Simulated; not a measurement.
A self-consistent single point of Fe2Si (I4mm, 3 atoms in the cell) with the unnamed code.

Level of theory: PBEsol, harder PAW files (source: dft) made with PBE (plane waves; the unnamed code).

```
CELL_PARAMETERS angstrom
     -1.34344     1.34344     4.43921
      1.34344    -1.34344     4.43921
      1.34344     1.34344    -4.43921
ATOMIC_POSITIONS crystal
  Fe 0.34526 0.34526 0.00000
  Fe 0.66037 0.66037 0.00000
  Si 0.00000 0.00000 0.00000
```
Moments meant for the start (each program seeds them in its own way; μB, in the order of the atoms Fe Fe Si): 4.0 4.0 0.0.

Reference input (self-consistent single point, DFT, PBEsol, plane waves, default PAW files made with PBE): basis.ecutwfc = 420 eV; kpoints.mp_grid.grid = 8 8 8; hamiltonian.xc = pbesol; hamiltonian.pseudopotentials = {kind: paw} (the program's default PAW files); magnetization.spin_polarized = true; scf.occupations.method = gaussian; scf.occupations.width = 0.1 eV. This run's input differs from it in these lines:

Unnamed-code input:
```diff
@@ -11,3 +11,3 @@
 basis:
-  ecutwfc: 420.0
+  ecutwfc: 1015.0
 kpoints:
@@ -16,3 +16,3 @@
   xc: pbesol
-  pseudopotentials: { kind: paw }
+  pseudopotentials: { kind: paw, source: dft }
 magnetization:
```

Log, with long lists cut:

```
SCF iter   1: F=—  HF=-9526.495150 eV  |F-HF|=—  |Δ(HF+E_count)|=         —  Δρ=2.22e-1 (↑2.22e-1 ↓1.78e-1)  dr2=8.09e-1  dr2_m=1.17e1  M=2.690 μB ∫|m|=2.961 μB  β_m=0.30  ethr=2.21e-3  ⟨swp⟩=1.0  Hψ=19425  notcnv=0
Mixer restart at iter 1: flushing history
all-band conjugate gradients solve this SCF's bands
preconditioner: auto → Kerker (q_TF=auto, 2.782 Å⁻¹)
spin=Collinear: Kerker preconditioning applied to the charge; magnetization (m = ρ↑ − ρ↓) channel mixes plain (no charge-response kernel on spin).
   [... lines left out ...]
SCF iter  11: F=—  HF=-9524.589952 eV  |F-HF|=—  |Δ(HF+E_count)|=   8.56e-9  Δρ=7.89e-6 (↑2.41e-6 ↓7.89e-6)  dr2=3.01e-8  dr2_m=5.17e-9  M=2.352 μB ∫|m|=2.631 μB  β_m=0.99  ethr=3.98e-11  ⟨swp⟩=1.8  Hψ=3867  notcnv=0  defer=289
SCF iter  12: F=-9524.589952 eV  HF=-9524.589952 eV  |F-HF|=2.83e-8  |Δ(HF+E_count)|=  7.22e-10  Δρ=4.92e-6 (↑2.92e-6 ↓4.92e-6)  dr2=2.69e-8  dr2_m=4.26e-10  M=2.352 μB ∫|m|=2.631 μB  ethr=3.98e-11  ⟨swp⟩=7.4  Hψ=12342  notcnv=0
SCF 1 converged in 12 iterations: F = -9524.589952 eV  dr2 = 2.69e-8
Magnetization: 2.3515 μB (19.1758 up, 16.8242 down)
Absolute magnetization: 2.6315 μB (∫|ρ↑−ρ↓|)
Spin contamination: 0.0344 ħ² per cell (⟨S²⟩ above its minimum at these occupations)
Per-site moments (μB) at R_I (Å): [(1.1506841899411415, 0.9671419337063752), (1.3042931105979827, 0.9793707523831667), (-0.0527668154964419, 0.9671419337063752)]
Free energy (F): -9524.589952 eV
Internal energy: -9524.580118 eV  (E = F + TS)
E sigma→0 (E₀):  -9524.585035 eV
Entropy (-TS):   -0.009834 eV (-3.278 meV/atom)
Fermi energy:    18.417868 eV
--- Forces (eV/Å), atoms counted from 1 ---
  atom   1  Fe     0.00000000     0.00000000    -0.65918108
  atom   2  Fe    -0.00000000    -0.00000000     0.48382636
  atom   3  Si    -0.00000000     0.00000000     0.17534118
--- Stress (GPa, compression-positive) ---
       -5.664144       0.000000       0.000000
        0.000000      -5.664144       0.000000
        0.000000       0.000000      -6.032677
  P = ⅓ Tr σ = -5.7870 GPa (-57.870 kbar)
  The stress holds the Pulay correction. Without it, at fixed plane waves, as pw.x and ABINIT print it: P = -5.7881 GPa
```

The run converged in 12 iterations. Against the reference run the pressure moves little (-5.82 to -5.79 GPa), the largest force moves little (0.654 to 0.659 eV/Å) and the size of the net moment stays at 0.78 μB/atom.

The starting cell comes from a database of computed structures (which also holds hypothetical and non-ambient phases and stackings), without a prior relaxation at this level. Its lattice was rescaled by up to half a per cent. One atom was moved a little off its site on purpose. The magnetic order is the one reached from the typed start; others were not searched systematically. The unnamed code's pressure includes its estimate of the finite-basis (Pulay) stress.
